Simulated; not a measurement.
**RbCl in the CsCl type structure (space group Pm-3m, No. 221; a model cell)**

```
RbCl
1.0
    3.88689     0.00000     0.00000
    0.00000     3.88689     0.00000
    0.00000     0.00000     3.88689
Rb Cl
1 1
Direct
  0.00000   0.00000   0.00000
  0.50000   0.50000   0.50000
```

Method: PBEsol/PAW, scalar-relativistic without spin-orbit coupling. Γ-centred 9×9×9 mesh, Fermi–Dirac width 0.05 eV.

```yaml
volume_per_atom: 29.36 Å³
density: 3.42 g/cm³
band_gap: 4.94 eV, indirect, M → Γ
electron_mass: 0.36 mₑ
Lowest conduction-band minima above the VBM: Γ 4.94 eV; M along ⟨110⟩ 6.09 eV
total_energy: -2140.807 eV/atom (σ→0; compares only within this code and set-up)
```

Masses are band curvatures over ±0.01 Å⁻¹ around the edge. No phonon test of stability was made. This is not the structure that RbCl has at room temperature and ambient pressure.
